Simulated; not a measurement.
SnO2: band gap against strain

SnO2 (rutile, P4_2/mnm, 11.858 Å³/atom at rest, c along z) under a strain ε along a (axis x), the other axes held. LDA in a plane-wave DFT program (PAW, default set), 420 eV, 7×7×10 Γ-centred mesh, Fermi-Dirac smearing 0.05 eV; ions are relaxed within the symmetry of each cell. Gaps are the smallest over the k-mesh and a band path, without spin-orbit coupling; in all rows the valence edge lies at Γ and the conduction edge at Γ.

Here s stands for strain and Eg for gap.

```csv
strain (%),gap (eV)
-3.00,?
-1.80,1.355
-1.20,1.287
-0.60,1.223
0.00,1.161
```

### Question
Using a straight line, estimate the missing Eg at s = -3.00 from the other rows, showing the fit.

### Answer
Means: s -0.90000, Eg 1.2565. About the means, the sum of products is -0.19380 and the sum of squares of s is 1.8000; the slope is their ratio. Least squares gives Eg = 1.1596 - 0.10767·s. Residuals (row less fit): 0.0016, -0.0018, -0.0012, 0.0014; standard error 0.0021 (degrees of freedom: 2). Over these rows the gap moves by -11 ± 0.2 eV per unit strain. At the withheld row, Eg = 1.1596 - 0.10767 × (-3.0) = 1.4826 eV. The calculation gives 1.514 eV, 0.0314 eV above the prediction (8.9 % of the range of Eg in the table). The row lies outside the fitted rows, so this is an extrapolation. From the scatter of the fitted rows alone, a prediction at this place has a standard error of 0.0041 eV, so the miss is 7.7 times that.

From row to row the gap rises faster as the compression grows, so the miss is curvature that a straight line leaves out. Spin-orbit coupling is left out, which can shift this property for SnO2. Rows are the converged runs of the series near zero and its far end; series whose fitted rows scatter by over a few per cent of the range, as at a crossing or softening among them, aren't shown in this form. Most that stay on the fit to the last digits aren't either.
